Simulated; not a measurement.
## LaRh3B2: response to strain

The parent structure is LaRh₃B₂ (space group P6/mmm, No. 191).

```yaml
crystal:
  lattice:
    - [5.44243, 0.00000, 0.00000]
    - [-2.72122, 4.71329, 0.00000]
    - [0.00000, 0.00000, 3.12403]
  atoms:
    - { symbol: La, position: [0.00000, 0.00000, 0.00000] }
    - { symbol: B, position: [0.33333, 0.66667, 0.00000] }
    - { symbol: B, position: [0.66667, 0.33333, 0.00000] }
    - { symbol: Rh, position: [0.50000, 0.00000, 0.50000] }
    - { symbol: Rh, position: [0.50000, 0.50000, 0.50000] }
    - { symbol: Rh, position: [0.00000, 0.50000, 0.50000] }
```

Cartesian axes are those of the cell as printed.

Strains are applied to the cell and any free atomic positions relax; under stress the whole cell relaxes.

The values are results of Kohn–Sham DFT with the PBEsol functional, run with PAW and 420 eV plane waves, spin-orbit coupling left out, not measurements.

Notes on the quantities. energy relative to the base: free energy F.

| change | volume per atom | energy relative to the base | space group |
|---|---|---|---|
| base | 13.36 Å³ | 0 meV/atom | P6/mmm (No. 191) |
| tensor shear ε_xy = +1.96 % | 13.35 Å³ | +8.9 meV/atom | P2/m (No. 10) |
| uniaxial stress, 5 GPa compression along z | 13.21 Å³ | +14 meV/atom | P6/mmm (No. 191) |
| uniaxial stress, 8 GPa tension along x | ___ | ___ | Cmmm (No. 65) |

### Question
What belongs in the blanks?

### Answer

- uniaxial stress, 8 GPa tension along x, volume per atom: 13.49 Å³
- uniaxial stress, 8 GPa tension along x, energy relative to the base: +18 meV/atom

Without a gap, meshes like the base's 10×10×15 leave anisotropic stresses uncertain by several tenths of a GPa, and small strain energies with them. Beyond what the load breaks, stability against distortions was not tested. The final runs are not spin-polarised.
